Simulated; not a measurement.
Cell and atoms of liquid or glassy (it is in mid-quench) hafnium silicate (Hf6Si18O48): The frame is taken from the quench, at a set temperature of 1885 K (mean kinetic temperature of the ramp that ends there 2233 K), run with the CHGNet potential and a short-range wall. O atoms were pushed apart under 1.9 Å during the dynamics, to hinder bonds among them. The volume is set by the preparation, not predicted. It is a model cell: composition and starting density were chosen by hand, and all elements were melted together. The stretch lasted under a few ps.

```
CELL_PARAMETERS angstrom
     10.02842     0.00000     0.00000
      0.00000    10.02842     0.00000
      0.00000     0.00000    10.02842
ATOMIC_POSITIONS crystal
  Hf 0.08639 0.04896 0.44678
  Hf 0.74513 0.05576 0.74526
  Hf 0.91053 0.72196 0.82388
  Hf 0.31780 0.96175 0.62531
  Hf 0.99136 0.63414 0.20678
  Hf 0.48025 0.23396 0.48657
  Si 0.77266 0.98993 0.41280
  Si 0.69208 0.71788 0.37809
  Si 0.66866 0.16972 0.20183
  Si 0.49806 0.01023 0.95154
  Si 0.26295 0.77076 0.35966
  Si 0.30616 0.30096 0.96063
  Si 0.38558 0.62463 0.72490
  Si 0.97192 0.28683 0.24450
  Si 0.27793 0.49377 0.45241
  Si 0.26093 0.59348 0.99160
  Si 0.15967 0.11883 0.10927
  Si 0.65261 0.55607 0.87765
  Si 0.59716 0.28479 0.94437
  Si 0.08435 0.18371 0.75749
  Si 0.02907 0.94002 0.93221
  Si 0.46600 0.78152 0.16278
  Si 0.99736 0.45686 0.61141
  Si 0.70524 0.47091 0.55776
  O  0.55141 0.21000 0.30425
  O  0.17508 0.08296 0.65854
  O  0.39179 0.66396 0.08243
  O  0.41012 0.05945 0.49393
  O  0.81600 0.69730 0.28919
  O  0.36018 0.50319 0.60508
  O  0.62180 0.34050 0.53878
  O  0.67446 0.22592 0.80624
  O  0.48821 0.94294 0.09830
  O  0.38184 0.00508 0.83782
  O  0.00112 0.56926 0.72226
  O  0.64897 0.58337 0.48775
  O  0.39409 0.78392 0.65085
  O  0.29325 0.44642 0.02577
  O  0.98681 0.20486 0.38098
  O  0.81895 0.27315 0.18959
  O  0.64382 0.43187 0.99601
  O  0.20430 0.87271 0.47660
  O  0.75544 0.64533 0.95786
  O  0.31622 0.17495 0.06285
  O  0.84630 0.42124 0.52444
  O  0.62538 0.15772 0.03700
  O  0.16966 0.97079 0.00788
  O  0.92183 0.94776 0.39713
  O  0.18687 0.06968 0.25192
  O  0.44743 0.28030 0.88399
  O  0.83439 0.84483 0.71633
  O  0.34893 0.85536 0.24816
  O  0.68321 0.86893 0.43863
  O  0.06922 0.85861 0.80043
  O  0.75863 0.11933 0.54875
  O  0.24905 0.65140 0.83172
  O  0.96474 0.09347 0.82654
  O  0.12508 0.49496 0.51476
  O  0.01045 0.44567 0.26776
  O  0.10732 0.66585 0.03342
  O  0.58250 0.72872 0.25985
  O  0.20147 0.26784 0.84718
  O  0.71020 0.49741 0.73158
  O  0.32971 0.61601 0.35323
  O  0.49460 0.58869 0.84343
  O  0.71298 0.02420 0.24903
  O  0.32068 0.34217 0.41020
  O  0.92925 0.86434 0.01732
  O  0.02876 0.30232 0.65662
  O  0.04735 0.25160 0.09565
  O  0.11756 0.74084 0.30035
  O  0.61672 0.97822 0.84585
```

Computed with PBE, scalar-relativistic without spin-orbit coupling (plane waves to 420 eV, PAW). Sampling: the zone centre alone; Fermi-Dirac width 0.1 eV; no spin polarisation.

**Question.** What static pressure (without the ions' kinetic part) does the frame have on this sampling and cutoff?

**Answer.** 0.71 GPa

**Question.** Give the forces on the atoms.

**Answer.** 
| atom | Fx | Fy | Fz |
|---|---|---|---|
| Hf1 | -1.07 | 0.36 | -3.86 |
| Hf2 | 4.93 | 0.96 | -2.57 |
| Hf3 | 1.81 | -0.95 | 1.81 |
| Hf4 | 3.32 | -3.91 | 4.54 |
| Hf5 | -0.09 | 0.45 | -0.79 |
| Hf6 | -1.38 | 2.94 | -4.06 |
| Si7 | -0.76 | 5.08 | -0.63 |
| Si8 | -2.51 | -1.07 | 0.45 |
| Si9 | 2.66 | 1.30 | 1.00 |
| Si10 | -1.70 | -1.30 | -1.35 |
| Si11 | -0.22 | 0.17 | -2.47 |
| Si12 | 0.79 | -1.47 | 0.04 |
| Si13 | -2.38 | 1.91 | -0.48 |
| Si14 | -1.32 | 1.91 | -1.44 |
| Si15 | 0.13 | -1.26 | 2.95 |
| Si16 | -1.48 | 6.79 | -0.82 |
| Si17 | 2.13 | -0.50 | -2.57 |
| Si18 | 0.15 | -2.28 | -0.70 |
| Si19 | 1.66 | 2.04 | -4.49 |
| Si20 | 1.11 | 2.69 | -0.07 |
| Si21 | 3.31 | 0.66 | -2.50 |
| Si22 | -0.85 | 1.82 | 0.31 |
| Si23 | -0.66 | -0.90 | -1.84 |
| Si24 | 1.80 | -5.18 | 7.89 |
| O25 | 0.28 | 0.77 | -0.65 |
| O26 | -3.60 | 2.22 | -0.92 |
| O27 | -0.72 | -0.13 | -1.41 |
| O28 | 0.07 | -1.68 | 0.65 |
| O29 | 3.60 | -1.31 | -0.67 |
| O30 | 0.78 | 2.03 | 1.17 |
| O31 | -0.74 | -0.21 | 0.88 |
| O32 | 0.40 | 0.86 | 1.06 |
| O33 | 1.31 | -1.52 | -2.06 |
| O34 | -0.17 | 0.43 | -0.10 |
| O35 | -1.29 | 0.27 | 0.42 |
| O36 | -2.66 | 10.32 | -6.35 |
| O37 | 0.63 | -3.29 | 0.70 |
| O38 | -0.21 | -2.59 | 0.42 |
| O39 | 1.14 | -0.31 | 0.38 |
| O40 | -3.65 | -1.55 | 0.41 |
| O41 | -0.68 | -1.17 | -0.95 |
| O42 | 0.42 | 0.64 | 0.61 |
| O43 | 1.01 | 1.45 | -1.22 |
| O44 | -1.70 | 0.81 | 0.68 |
| O45 | 6.43 | 0.90 | 0.35 |
| O46 | -0.85 | -1.03 | 2.56 |
| O47 | -1.69 | 4.04 | 1.46 |
| O48 | 3.50 | 0.15 | 0.88 |
| O49 | -1.57 | -0.98 | 5.29 |
| O50 | 0.32 | 0.85 | 0.19 |
| O51 | -2.77 | 2.42 | -1.47 |
| O52 | -1.10 | -1.20 | 3.08 |
| O53 | -2.10 | -3.44 | 2.41 |
| O54 | 0.08 | -0.80 | 0.01 |
| O55 | -0.67 | -3.94 | -2.07 |
| O56 | 2.67 | -2.18 | 0.03 |
| O57 | 0.17 | 0.08 | 0.82 |
| O58 | 0.01 | 0.40 | -1.33 |
| O59 | -0.12 | 0.53 | -0.90 |
| O60 | 0.91 | -2.77 | 0.98 |
| O61 | -1.56 | -0.35 | -0.91 |
| O62 | -3.07 | -1.21 | -1.68 |
| O63 | -0.21 | 1.06 | -0.18 |
| O64 | -0.85 | -0.02 | 2.05 |
| O65 | 0.34 | 0.51 | -1.04 |
| O66 | 1.67 | -0.26 | 2.16 |
| O67 | 0.66 | 0.13 | 0.40 |
| O68 | -3.14 | -1.42 | 0.93 |
| O69 | 0.17 | -1.79 | 1.39 |
| O70 | 1.98 | -2.74 | 1.05 |
| O71 | -1.48 | -0.88 | -0.28 |
| O72 | -1.31 | -2.38 | 2.45 |
(forces in eV/Å)
